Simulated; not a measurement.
BaPdAs (P-6m2), the program with PBEsol, DFPT electron-phonon coupling, linearised Boltzmann equation. Phonon-limited resistivity 364 μΩ·cm at 300 K along z (a = (4.31, 0.00, 0.00) Å; b = (-2.16, 3.74, 0.00) Å; c = (0.00, 0.00, 4.70) Å), 492 μΩ·cm at 400 K, current-weighted mean free path 3.2 nm, Drude plasma energy 1.40 eV.

What is the classical skin depth at 10 GHz (nonmagnetic, μ₀ = 1.257×10⁻⁶ H/m)?

δ = √(ρ/(π f μ₀)) = 9600 nm.

What Drude relaxation time do resistivity and plasma energy imply?

ω_p = 2.13e15 s⁻¹, so τ = 1/(ε₀ ω_p² ρ) = 6.86 fs, a damping ħ/τ of 96.0 meV.

What temperature coefficient of resistance follows, and how does it compare with 1/T?

(ρ₄₀₀ − ρ₃₀₀)/(100 K × ρ₃₀₀) = 3.52×10⁻³ K⁻¹, against 1/T = 3.33×10⁻³ K⁻¹ for a resistivity proportional to T. It lies higher because phonons are still being populated at 300 K; impurities would add a constant and lower it.

A metal at this level (no band gap). Only scattering by harmonic phonons is included (no impurities, grain boundaries, electron-electron scattering or thermal expansion). Spin-orbit coupling is left out. Values near or above 100 μΩ·cm, or paths under about 2 nm, lie near resistivity saturation, where the Boltzmann equation overshoots. The run warned that the eigensolver left some states short of its tolerance. Halving the electron mesh (24x24x20) moves the resistivity by up to 3 % at 300 K, the mean free path by up to 2 %. Smearing 0.20 eV; phonons on a 4x4x3 q mesh, which this run doesn't test.

Computed structure with no diffraction record at hand here (it may be known, metastable or hypothetical): BaPdAs (P-6m2).
